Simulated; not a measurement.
BaS (Fm-3m): ε∞ = 5.131, static ε₀ = 14.40, effective LO energy 31.5 meV, hole mass 0.909 mₑ (band masses from PBEsol with spin-orbit coupling, rigid bands, cell and atoms relaxed with PBEsol; dielectric constants and zone-centre modes from LDA on its own relaxed cell).

Q: Work out the Fröhlich coupling α = (1/ε∞ − 1/ε₀) √(m Ry/ħω_LO) and what it means for transport at 300 K.

A: 1/ε∞ − 1/ε₀ = 0.125 and √(m × 13.606 eV/ħω) = 19.8, so α = 2.49; in weak coupling the polaron mass is about m(1 + α/6). By Feynman's variational polaron with Hellwarth and Biaggio's mobility, the polar-phonon-limited mobility is 9.9 cm²/(V·s) at 300 K (15.1 at 200 K, 8.1 at 400 K).

Model: isotropic Fröhlich coupling of one parabolic band to one effective longitudinal optical (LO) phonon, from the dielectric constants and phonon modes at the zone centre, chosen so that α equals the sum over the polar modes. Acoustic, nonpolar, intervalley and impurity scattering are left out, and they lower the mobility further; with several valleys or bands the averaged mass is a rough stand-in. Semilocal functionals tend to overestimate ε∞, which makes α low and the mobility high.

Formula and space group known from diffraction (Crystallography Open Database), not checked to be the room-temperature form: BaS (Fm-3m).
